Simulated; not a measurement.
LiCl with two functionals, uniaxial strain ε_zz = −2.49 %

Start from LiCl in the rock salt structure (space group Fm-3m, No. 225; a = 5.150 Å). Axes: x, y, z lie along the cube axes.

(Cell as relaxed with PBE.)

Levels (PAW): PBE (420 eV, no spin-orbit coupling); r2SCAN (500 eV, no spin-orbit coupling).

Each level relaxes its own structure.

```json
[
 {"base": "volume per atom", "PBE": "17.08 Å³", "r2SCAN": "16.70 Å³"},
 {"base": "lattice parameter a", "PBE": "5.150 Å", "r2SCAN": "5.112 Å"},
 {"base": "band gap", "PBE": "6.26 eV", "r2SCAN": "7.29 eV"}
]
```

Modification: uniaxial strain ε_zz = −2.49 %, all other strain components held at zero; the atoms relax in the strained cell.

```tsv
quantity	PBE	r2SCAN
valence-band top at Γ (three highest levels, from the VBM)	0.00, 0.00, -0.08 eV	[?]
gap character	direct at Γ	[?]
band gap	6.38 eV	[?]
stress (xx, yy, zz, yz, xz, xy; compression positive)	(0.58, 0.58, 1.51, 0.00, 0.00, 0.00) GPa	[?]
energy relative to the base (free energy F)	+1.9 meV/atom	[?]
```

### Question
Predict the r2SCAN column.

### Answer

- valence-band top at Γ (three highest levels, from the VBM), r2SCAN: 0.00, 0.00, -0.08 eV
- gap character, r2SCAN: direct at Γ
- band gap, r2SCAN: 7.43 eV
- stress (xx, yy, zz, yz, xz, xy; compression positive), r2SCAN: (0.58, 0.58, 1.77, 0.00, 0.00, 0.00) GPa
- energy relative to the base (free energy F), r2SCAN: +2.2 meV/atom

PBE's band gap lies 1.05 eV below r2SCAN's; the two agree on the valence-band top at Γ and gap character. Neither level is exact; r2SCAN is the comparison here, not a measurement.

Stability against distortions was not tested. k-point labels follow each cell's own Brillouin zone.
